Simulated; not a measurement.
A periodic model of molten Ge20S40: The frame is taken from the liquid, at a set temperature of 1400 K (mean kinetic temperature of the stretch 1452 K), run with the CHGNet potential and a short-range wall. The volume is set by the preparation, not predicted. It is a model cell: composition and starting density were chosen by hand, and all elements were melted together. Levels lie close to the Fermi energy in this frame, and no moments were tried. The stretch lasted under a few ps.

```
GeS2
1.0
   11.70086     0.00000     0.00000
    0.00000    11.70086     0.00000
    0.00000     0.00000    11.70086
Ge S
20 40
Direct
  0.18329   0.09643   0.83873
  0.77714   0.71235   0.60883
  0.74884   0.08682   0.22966
  0.85095   0.88102   0.31958
  0.77586   0.61209   0.88027
  0.18483   0.67803   0.91918
  0.57850   0.80895   0.88589
  0.37061   0.68580   0.31356
  0.27153   0.24994   0.30735
  0.29695   0.76679   0.62491
  0.51928   0.48451   0.34754
  0.63166   0.44585   0.08528
  0.91471   0.89818   0.64868
  0.17122   0.19929   0.60533
  0.17396   0.37383   0.85816
  0.43778   0.01044   0.61196
  0.74186   0.49940   0.48834
  0.88620   0.56410   0.19409
  0.87286   0.21819   0.53284
  0.13254   0.55801   0.59968
  0.95720   0.45236   0.05948
  0.04891   0.23366   0.24297
  0.97045   0.01472   0.21375
  0.75396   0.43381   0.89485
  0.68146   0.56699   0.21191
  0.10658   0.94719   0.72273
  0.33059   0.39837   0.96388
  0.19109   0.43386   0.43483
  0.33551   0.52980   0.22453
  0.28662   0.58189   0.72627
  0.06764   0.34006   0.49614
  0.42870   0.71671   0.05829
  0.47580   0.61237   0.47469
  0.92492   0.54096   0.39349
  0.06871   0.77696   0.06687
  0.31897   0.24739   0.73338
  0.00816   0.71883   0.22550
  0.95229   0.74123   0.78542
  0.85899   0.37049   0.64709
  0.20201   0.69754   0.46600
  0.45760   0.84260   0.29113
  0.61183   0.62728   0.76402
  0.52990   0.06357   0.43761
  0.50846   0.29867   0.12499
  0.99140   0.12900   0.34535
  0.66394   0.34719   0.37993
  0.82363   0.34840   0.13612
  0.25688   0.09065   0.44808
  0.97253   0.95148   0.46452
  0.77775   0.86144   0.09526
  0.67371   0.06870   0.03664
  0.42356   0.24194   0.97194
  0.60884   0.86624   0.66751
  0.70706   0.73865   0.43127
  0.76169   0.98456   0.70743
  0.45265   0.87577   0.08607
  0.47353   0.21460   0.52466
  0.04075   0.23156   0.86831
  0.81873   0.00708   0.99548
  0.29985   0.82351   0.86148
```

The numbers are results of PBE-D3(BJ), scalar-relativistic without spin-orbit coupling (plane waves to 420 eV, PAW), not measurements. Sampling: one k-point at (1/4, 1/4, 1/4); Fermi-Dirac width 0.1 eV; no spin polarisation. One k-point is coarse where levels lie close to the Fermi energy, as here: forces can move by some tenths of an eV/Å on a denser mesh.

Problem. What static pressure (without the ions' kinetic part) does the frame have on this sampling and cutoff?

Solution. -0.02 GPa

Problem. What forces act on the atoms?

Solution. 
```csv
atom,Fx,Fy,Fz
Ge1,0.12,-0.43,0.78
Ge2,-0.82,-0.22,-0.11
Ge3,0.10,-0.06,-0.01
Ge4,-0.13,-0.79,0.07
Ge5,0.27,2.28,0.00
Ge6,0.13,-0.45,-0.20
Ge7,-0.06,-0.73,-0.82
Ge8,-0.68,-0.62,1.78
Ge9,-0.45,-0.31,0.59
Ge10,0.91,-0.05,0.93
Ge11,-0.14,-0.99,-1.04
Ge12,1.57,-1.44,-2.36
Ge13,1.99,-0.89,-0.10
Ge14,0.15,-0.91,-0.82
Ge15,-0.47,0.61,-1.40
Ge16,0.03,0.41,-0.95
Ge17,1.44,-0.40,0.40
Ge18,0.37,0.17,1.83
Ge19,-1.10,0.45,0.84
Ge20,-0.17,0.09,0.27
S21,-0.46,-0.50,0.42
S22,3.06,4.42,-2.86
S23,-0.79,-0.78,-0.46
S24,-1.03,-1.94,0.10
S25,-0.38,2.47,0.74
S26,-0.55,0.17,-0.38
S27,0.62,-0.62,0.64
S28,1.87,-0.22,-1.44
S29,0.15,-0.17,-0.39
S30,-0.07,0.56,-0.81
S31,-0.91,-0.59,1.45
S32,-0.03,-2.06,-1.40
S33,-0.11,0.47,0.33
S34,-0.75,-0.50,-0.49
S35,-0.59,0.44,1.12
S36,-1.25,0.36,-0.34
S37,0.44,0.32,-0.99
S38,0.09,-0.06,-0.20
S39,-0.63,-0.31,-0.52
S40,-0.37,0.81,-0.73
S41,0.41,1.44,-0.49
S42,-0.08,0.60,0.45
S43,0.08,0.91,0.61
S44,-0.45,-1.08,-0.07
S45,-1.06,-2.02,2.29
S46,0.18,-0.33,0.53
S47,0.30,-0.42,-0.01
S48,-0.93,0.99,0.37
S49,-0.42,-1.29,1.28
S50,0.62,-0.83,-0.53
S51,-2.77,2.91,0.37
S52,0.49,1.42,1.13
S53,1.02,0.91,0.65
S54,0.27,0.51,-0.96
S55,-1.61,0.80,0.21
S56,-0.14,1.16,1.77
S57,0.83,-1.40,-0.46
S58,0.01,-0.54,0.22
S59,1.85,-2.40,-0.44
S60,0.04,0.67,-0.40
```
(forces in eV/Å)
